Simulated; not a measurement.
C (hexagonal diamond, lonsdaleite, P6_3/mmc), the program with PBE, rigid bands: Condition of this run: uniaxial stress along c of -22 GPa (compression positive) (the target of the relaxation). band gap 3.35 eV, N_c = 1.26e19 cm⁻³ and N_v = 2.11e19 cm⁻³ at 300 K, conductivity masses along y (a = (2.50, 0.00, 0.00) Å; b = (-1.25, 2.16, 0.00) Å; c = (0.00, 0.00, 4.23) Å) of 0.470 mₑ (electrons) and 0.471 mₑ (holes). Take k_BT = 0.02585 eV.

Question: Find the intrinsic carrier density and the intrinsic Fermi level.

Answer: n_i = √(N_c N_v) exp(−E_g/2k_BT) = 1.63e19 × exp(−64.79) = 1.2e-9 cm⁻³. The level lies (k_BT/2) ln(N_v/N_c) = 7 meV from mid-gap (positive towards the conduction band). Each 0.1 eV added to the gap lowers n_i by a factor of 6.9.

Question: What thermal injection velocity √(2k_BT/πm) limits a ballistic channel along the direction named?

Answer: 7.85e6 cm/s for electrons and 7.84e6 cm/s for holes, a ratio of √(m_h/m_e) = 1.00, for dilute carriers.

Question: What built-in voltage has an abrupt junction with N_A = 1e17 and N_D = 1e17 cm⁻³, all dopants ionised?

Answer: V_bi = E_g/e − (k_BT/e) ln(N_c N_v/(N_A N_D)) = 3.35 − 0.02585 × 10.19 = 3.09 V. It follows the computed gap one for one.

Rigid, parabolic bands with the computed gap; masses take one relaxation time for all states. Spin-orbit coupling is left out. Geometry: cell and atoms relaxed with PBEsol.
